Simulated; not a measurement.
Input of the mobility step, r2SCAN, finite-displacement electron-phonon coupling, linearised Boltzmann equation, C (Fd-3m). Condition of this run: hydrostatic pressure 50 GPa (the target of the relaxation).

Input:
```
crystal:
  lattice:
    - [0.0, 1.7254555901, 1.7254555901]
    - [1.7254555901, 0.0, 1.7254555901]
    - [1.7254555901, 1.7254555901, 0.0]
  atoms:
    - { symbol: C, position: [0.0, 0.0, 0.0] }
    - { symbol: C, position: [0.25, 0.25, 0.25] }
kpoints:
  mp_grid: { grid: [8, 8, 8] }
hamiltonian:
  xc: r2scan
  pseudopotentials: { kind: paw }
scf:
  occupations: { method: fixed }
phonons:
  supercell: [4, 4, 4]
  carrier_mobility: { temperatures: [150, 200, 250, 300, 350, 400, 500, 600] }
```

An excerpt of its output:

```
--- Carrier mobility (electrons): potentials and phonons of a 4×4×4 supercell ---
  scattering by the run's harmonic phonons alone; scattering by impurities, by other carriers and their screening is left out, and so is spin–orbit coupling
  band edge at 19.7365 eV
  valley at (0.0000 0.3672 0.3672), 6 points alike, 0.00 meV above the edge
  a displaced site's charge and quadrupole, each over the dielectric constant: up to 0.000 e and 0.214 e·Å; the charges' sum missed by 0.140 e
  the run chose the mesh 128×128×128 (1.5 steps from a valley's bottom to the thermal energy of 150 K, as the couplings on a denser one leave too little of the memory); type phonons.carrier_mobility.mesh for another
  mobility, cm²/(V·s), of a tensor a third of its trace; what the velocities' spread within the cells of the mesh adds; mean energy transported, in kT; Lorenz number, in (k/e)²:
           mesh  steps/k_T     T (K)         cm⁻³     solution         MRTA        SERTA  in cells    energy    Lorenz
    128×128×128       1.45    150.00          few     5.8359e3     5.8106e3     5.6910e3    8.12 %     1.965     1.921
    128×128×128       1.68    200.00          few     3.6717e3     3.6586e3     3.5816e3    6.12 %     1.966     1.889
    128×128×128       1.87    250.00          few     2.5385e3     2.5299e3     2.4778e3    4.90 %     1.956     1.808
    128×128×128       2.05    300.00          few     1.8398e3     1.8336e3     1.7977e3    4.08 %     1.937     1.686
    128×128×128       2.22    350.00          few     1.3677e3     1.3630e3     1.3381e3    3.48 %     1.910     1.548
    128×128×128       2.37    400.00          few     1.0346e3     1.0309e3     1.0139e3    3.03 %     1.877     1.416
    128×128×128       2.65    500.00          few     6.2079e2     6.1849e2     6.1034e2    2.43 %     1.806     1.222
    128×128×128       2.90    600.00          few     3.9683e2     3.9539e2     3.9131e2    2.06 %     1.741     1.126
       64×64×64       0.73    150.00          few     6.3484e3     6.3148e3     6.3071e3   31.65 %     1.866     1.899
       64×64×64       0.84    200.00          few     3.8742e3     3.8574e3     3.8462e3   24.51 %     1.896     1.892
       64×64×64       0.94    250.00          few     2.6319e3     2.6215e3     2.6107e3   19.84 %     1.908     1.819
       64×64×64       1.03    300.00          few     1.8855e3     1.8784e3     1.8693e3   16.53 %     1.904     1.697
       64×64×64       1.11    350.00          few     1.3909e3     1.3856e3     1.3784e3   14.08 %     1.888     1.556
       64×64×64       1.18    400.00          few     1.0466e3     1.0426e3     1.0372e3   12.24 %     1.862     1.423
       64×64×64       1.32    500.00          few     6.2418e2     6.2176e2     6.1896e2    9.76 %     1.799     1.224
       64×64×64       1.45    600.00          few     3.9789e2     3.9640e2     3.9502e2    8.23 %     1.737     1.127
  SERTA leaves out what is scattered into a state
  not converged in the mesh: from the mesh of half the divisions the mobility moves by up to 8.78 %; 8.1 % of it stand in the velocities' spread within the cells; MRTA moves by up to 8.68 %; SERTA moves by up to 10.83 % and is not to be used
  the changes of the potential over all sites missed a rigid shift's by 0.01 % (the site terms' by 0.24 %, the kinetic term's by 0.11 %)
  the long waves of the potentials, up to 0.788 1/Å, are read off 3 elongated supercells
  the phonons are corrected at the wavevectors of the elongated supercells: the repeat alone misses a frequency there by up to 2.86 %, and what leaves one of them out by up to 1.77 %
```

Scattering by harmonic phonons alone: no impurities, screening or carrier-carrier scattering, bands fixed at 0 K. From the mesh of half the divisions the mobility (full solution) moves by up to 8.78 %, most at 150 K. The mesh was bound by memory.
